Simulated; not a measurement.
# Hypothetical I4_132 Sb: response to strain

Take Sb (space group I4_132, No. 214; a = 8.0933 Å; a hypothetical phase, not in the database extracts checked; relaxed with 0.1 eV smearing) as the base. Axes: x, y, z lie along the cube axes.

Strains are applied to the cell and any free atomic positions relax; under biaxial strain the out-of-plane vector relaxes too.

Levels (PAW): PBE (420 eV, without spin-orbit coupling); PBEsol (420 eV, spin-orbit coupling left out).

The base cell above is that of PBE; each level relaxes its own structures.

Notes on the quantities. pressure: mean of the normal stresses, compression positive.

```tsv
case	pressure, PBE	pressure, PBEsol
biaxial strain +1.32 %, plane normal [001], relaxed out of plane	0.1 GPa	0.1 GPa
biaxial strain +0.66 %, plane normal [110], relaxed out of plane	0.0 GPa	___
isotropic strain −2.05 %	1.3 GPa	1.5 GPa
tensor shear ε_xy = −1.92 %	0.0 GPa	___
```

Q: Some entries are withheld; estimate them.

A: 
- biaxial strain +0.66 %, plane normal [110], relaxed out of plane, pressure, PBEsol: 0.0 GPa
- tensor shear ε_xy = −1.92 %, pressure, PBEsol: 0.0 GPa

The two levels differ most under isotropic compression, where both give by far the highest pressure.

The positive pressure at +1.32 % biaxial strain is unusual: a stretched cell normally pulls inward. Here the PBE energy also falls slightly below that of the unstrained cell, so the cubic phase appears unstable against this tetragonal distortion. Stability against other distortions was not tested.
